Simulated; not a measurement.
Structures of equal composition on the (111) surface of silicon: Ge on all surface atoms, no caps; Ge on all atoms bonded under the surface atoms, no caps. The slabs share one bottom face, and each structure is named by its start. These are constructed structures in small cells; real faces may alloy, dewet or reconstruct in larger ones, and not all known structures of the face are among them. Slabs of 32 Si and Ge atoms in a 2x2 cell, Fermi-Dirac smearing of 0.025 eV. Bottom of the slabs: built like the top, H on every dangling bond, free. Relaxed from the named starts with such symmetry as they have, on meshes of like density; energies extrapolated to zero smearing; spin only where a row says so; no spin-orbit coupling, no U. Both structures were run without spin and kept the threefold symmetry of the unreconstructed face, with a half-filled dangling bond on each surface atom; buckling, chains or magnetic order, which could open a gap, were not tried.

These are PBE (plane waves to 420 eV, PAW) values and carry that method's errors.

### Question
Rank these by energy per 1x1 cell (lowest first), as PBE gives it.

### Answer
Ge on all surface atoms, no caps (0.000 eV, no gap on the mesh), Ge on all atoms bonded under the surface atoms, no caps (0.269 eV, no gap on the mesh)
